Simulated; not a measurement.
## InP: thickness series

The reference is InP in the wurtzite structure (space group P6_3mc, No. 186; a model cell, its experimental status unchecked).

```xyz
4
Lattice="4.2070 0.0000 0.0000 -2.1035 3.6433 0.0000 0.0000 0.0000 6.9033" Properties=species:S:1:pos:R:3 pbc="T T T"
In     0.0000     2.4289     0.0002
In     2.1035     1.2144     3.4518
P      0.0000     2.4289     2.5872
P      2.1035     1.2144     6.0388
```

Cartesian axes are those of the cell as printed.

Free-standing slabs (4 atom(s) a layer) normal to the y axis with 15 Å of vacuum; in-plane cell held at bulk.

Method: PBE (PAW; 420 eV plane waves; without spin-orbit coupling), earlier PAW set.

```json
[
 {"number of layers": "1", "band gap (eV)": "1.69"},
 {"number of layers": "2", "band gap (eV)": "?"},
 {"number of layers": "3", "band gap (eV)": "0.97"},
 {"number of layers": "4", "band gap (eV)": "0.85"}
]
```

Q: Fit E_g(N) = E_bulk + A N^(−s) with E_bulk = 0.50 eV, fitted as a line in log–log form to the rows shown and predict the withheld row.

A: Least squares on the printed values gives A = 1.20 eV, s = 0.87 (largest residual 0.01 eV); this predicts 1.15 eV, and the run gives 1.17 eV, 0.02 higher.

Stability against distortions was not tested. This is not the structure that InP has at room temperature and ambient pressure.
